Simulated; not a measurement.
## Thickness series in Eu

Start from Eu in the bcc (W type) structure (space group Im-3m, No. 229; a = 4.447 Å; ferromagnetic). Axes: x, y, z lie along the cube axes.

Free-standing slabs (1 atom(s) a layer) normal to [110] with 15 Å of vacuum; in-plane cell held at bulk.

Computed with r2SCAN (plane waves to 500 eV, PAW, scalar-relativistic without spin-orbit coupling).

Candidates:
(a) 5 layers
(b) 2 layers
(c) 4 layers
(d) 3 layers

Before the change:

```
Item                               Result
-----------------------------  ----------
Shortest interatomic distance  7.278 bohr
```

**Question.** Order them by shortest interatomic distance, lowest first.

**Answer.** (b) 2 layers (6.778 bohr), (a) 5 layers (6.993 bohr), (c) 4 layers (7.111 bohr), (d) 3 layers (7.187 bohr)

The magnetic state is the one reached from the starting moments; the real material's order can differ, and small cells can't hold many antiferromagnetic ones. The state of the 4f shell was not checked for lower solutions. Stability against distortions was not tested.

The program is a first-principles code.
